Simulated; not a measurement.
Data:

```
CdTe
1.0
    0.00000     3.23076     3.40386
    3.23076     0.00000     3.40386
    3.23076     3.23076     0.00000
Te Cd
1 1
Direct
  0.75000   0.75000   0.75000
  0.00000   0.00000   0.00000
```

No spin polarisation.

Method: r2SCAN (plane waves to 500 eV, PAW, no SOC), earlier PAW set. k-mesh 9×9×9 (Γ-centred); smearing 0.05 eV (Fermi–Dirac).

Task: Estimate the band gap.

Result: 1.06 eV.

Task: Predict the gap character.

Result: Direct at Γ.

Task: Estimate the valence-band top at Γ (three highest levels, from the VBM).

Result: 0.00, 0.00, -0.19 eV.

Task: What electron mass (principal values) does the calculation give?

Result: 0.087 mₑ (at Γ).

With Te present, leaving out spin-orbit coupling can change the band edges. Load acts through the strain it causes; cell and atoms are relaxed under it. Effective masses come from finite differences of ±0.01 Å⁻¹. One number stands for values within 4 % of each other. Beyond what the load breaks, stability against distortions was not tested. The cell was made from CdTe in the zinc blende structure (space group F-43m, No. 216) by this change: uniaxial stress, 1 GPa tension along z.

The program is a code for electronic structure.
